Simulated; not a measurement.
A periodic model of amorphous Hf37O74 on monolayer 1H MoS2 (0001): Atoms 1 to 36 are the crystal's; the lateral cell is the crystal's, and c was held. No test for moments was run.

```xyz
147
Lattice="9.5540 0.0000 0.0000 0.0000 11.0320 0.0000 0.0000 0.0000 21.5373" Properties=species:S:1:pos:R:3 pbc="T T T"
Mo     0.0641     1.6905     1.7095
Mo     1.6631     4.4407     1.6763
Mo     0.0569     7.2019     1.7132
Mo     1.6633     9.9601     1.7443
Mo     3.2602     1.6853     1.7080
Mo     4.8520     4.4533     1.7034
Mo     3.2555     7.2148     1.7224
Mo     4.8556     9.9729     1.7377
Mo     6.4389     1.6945     1.7084
Mo     8.0242     4.4497     1.6924
Mo     6.4344     7.2181     1.7444
Mo     8.0271     9.9673     1.7295
S      1.6523     0.7444     0.1691
S      0.0561     3.5306     0.1347
S      1.6608     6.3236     0.1416
S      0.0785     9.0541     0.1688
S      4.8549     0.7688     0.1538
S      3.2771     3.5208     0.1389
S      4.8502     6.3134     0.1697
S      3.2637     9.0708     0.1891
S      8.0273     0.7700     0.1531
S      6.4330     3.5339     0.1345
S      7.9943     6.3100     0.1647
S      6.4376     9.0545     0.1783
S      1.6609     0.7884     3.2808
S      0.0703     3.5432     3.2517
S      1.6548     6.2708     3.2479
S      0.0617     9.0411     3.2885
S      4.8530     0.7936     3.2788
S      3.2580     3.5403     3.2473
S      4.8414     6.2881     3.2929
S      3.2563     9.0481     3.3049
S      8.0288     0.7893     3.2813
S      6.4403     3.5391     3.2682
S      8.0362     6.2720     3.2718
S      6.4443     9.0634     3.3071
Hf     7.5258     6.3059    17.9601
Hf     4.9933     1.1711    14.9662
Hf     6.3657     4.3735    13.0648
Hf     8.9773     6.5153     7.0720
Hf     3.8198     6.1648    17.8119
Hf     1.3090     6.7402    10.3664
Hf     8.6521    10.3531     7.3823
Hf     6.4521     1.6964    10.1166
Hf     3.4396     3.9669    14.6124
Hf     6.8579     3.0089    16.9248
Hf     8.3378     1.9421    12.9565
Hf     2.2463     4.6475     6.9729
Hf     0.5646     9.5863    12.9441
Hf     1.0187     7.5567    18.8101
Hf     9.2736     4.5710    15.0129
Hf     8.6798     2.7826     7.4983
Hf     7.3589     9.4842    17.6774
Hf     6.2967    10.1919    12.4627
Hf     7.5728     7.8518    14.6456
Hf     4.8206    10.6458     7.3678
Hf     0.9964     0.4318    18.3977
Hf     3.5271     2.5581    18.1240
Hf     2.1955     8.4503     7.0619
Hf     5.1429     2.9612     7.4111
Hf     3.3128     1.0157    11.9478
Hf     7.3116     5.2328     9.5748
Hf     5.7036     6.5730     6.9012
Hf     0.0703     0.5691    10.1937
Hf     3.8465     9.1511    14.7154
Hf     3.7205     9.6336    17.9498
Hf     1.3005     3.5826    10.2172
Hf     1.9156     6.8258    15.0971
Hf     0.5358     3.9263    18.3468
Hf     4.3558     8.0794     9.5951
Hf     4.9132     6.9000    12.4708
Hf     2.1841     1.4943     6.9910
Hf     8.7343     0.5863    15.7736
O      5.6895     5.9414    18.4826
O      8.9829     6.6165     9.1231
O      6.7243    10.1478     7.0330
O      1.5530     9.5128    18.5059
O      8.3966     2.9057    18.1810
O      3.4462     6.8754    10.9988
O      5.4180     3.0109    18.2846
O      0.0766     4.5465     6.8407
O      2.8259     4.5295    18.4810
O      5.4568     8.5807    11.3352
O      6.9186     7.6410    16.6125
O      1.5183     2.3115    19.0503
O      1.4021     6.8624    17.0669
O      7.8327     0.3234    11.3982
O      0.1142     8.6698     6.7952
O      3.4651     7.3250    13.8040
O      6.6800     2.7417    11.9076
O      5.1620     0.5146    11.2380
O      8.4838     8.1228    18.6421
O      1.6361     6.5863     6.4286
O      9.4345     0.3870    13.8618
O      6.9764     2.7046     6.5855
O      1.8442     3.0008     5.8040
O      1.7044     8.9684    14.4953
O      4.2870     9.9581     9.1263
O      9.3626     5.7441    18.9724
O      8.3938     4.0553    13.2777
O      1.6459     4.9455    14.2404
O      0.0013     0.9964     6.6362
O      5.5709     9.5267    18.5523
O      2.9040     2.5893    10.9358
O      5.7981     6.8536     8.9010
O      3.6536     8.1060    16.5011
O      7.2356     5.2827     7.5646
O      5.3051     1.2061     8.5578
O      3.2294     0.5216    18.4845
O      8.1143     9.0824    13.0538
O      9.3358     6.7206    14.8335
O      0.9550     5.1151    11.3896
O      3.5590     2.1073    13.6363
O      4.4357     4.9282     6.6481
O      9.4096     9.9601     9.1544
O      6.6257     1.0743    16.4344
O      3.1251     3.0253     8.0200
O      2.6331    10.4370     6.8358
O      1.0539     1.7802     8.8637
O      4.2304    10.7148    13.4647
O      8.4903     2.5287    15.1819
O      0.1408     2.2436    11.5143
O      2.3165     7.9930     8.9433
O      5.7218     3.3047    14.8976
O      0.8174     8.1032    11.7113
O      6.0214     3.5515     9.2578
O      8.0338     9.6906    15.7434
O      7.7766     4.9518    16.4818
O      4.2343     1.3652     6.3389
O      4.3125     8.1555     6.9868
O      4.2548    10.6056    16.1296
O      4.3674     4.8700    13.0881
O      6.5822     6.2885    13.8483
O      8.5919    11.0062    18.0975
O      7.3618     7.2376     6.0524
O      3.0776     7.5525    19.0784
O      1.5865    10.8853    11.6422
O      8.7595     3.7741     9.3884
O      5.7247     8.7148    13.9858
O      8.0236     1.1910     8.8784
O      3.5632     5.5406    15.8989
O      6.6578     0.6981    13.8100
O      1.0276     0.7166    16.5139
O      1.8851     5.1104     8.9292
O      6.3265     5.6011    11.3702
O      0.9254     3.9061    16.4787
O      3.6340     2.4708    16.1797
```

All values below come from PBE, scalar-relativistic without spin-orbit coupling (plane waves to 420 eV, PAW).

The film was packed at random, melted and quenched on the CHGNet potential while the crystal's atoms were held, annealed with the faces free, and all was then relaxed with DFT. O atoms were pushed apart under 1.9 Å during the dynamics, to hinder bonds among them. The hot cell started wider than the set density and was brought back towards it in steps. It is the lowest in DFT energy of 8 quenches. It is a model cell: composition and starting density were chosen by hand. No dispersion term was used.

Cut-offs for bonds: Mo-Mo 3.04 Å, Mo-S 2.67 Å, Mo-Hf 3.19 Å, Mo-O 2.42 Å, S-S 2.46 Å, S-Hf 2.83 Å, S-O 2.05 Å, Hf-Hf 3.34 Å, Hf-O 2.72 Å, O-O 1.58 Å. Two cations that share two anions don't count as bonded, nor two that share one unless they lie closer than Mo-Mo 2.95 Å, Mo-S 2.60 Å, Mo-Hf 3.10 Å, S-S 2.25 Å, S-Hf 2.75 Å, Hf-Hf 3.25 Å.

Question: Which bonds join crystal and film, and how many per nm² of interface (two interfaces a cell)?

Answer: No bonds within the cut-offs: the film rests on the crystal without bonds.

Question: Give the coordination and bond lengths of the film's atoms.

Answer: 
```json
{
 "Mean coordination of Hf by anions": "5.84 (11 with 5, 21 with 6, 5 with 7)",
 "Mean coordination of O": "2.92 (15 with 2, 50 with 3, 9 with 4)",
 "Mean Hf-O bond": "2.124 Å (spread 0.134 Å, 216 counted)",
 "Bond angle at Hf": "mean 103.4°, spread 28.7°",
 "Bond angle at O": "mean 114.3°, spread 19.0°"
}
```
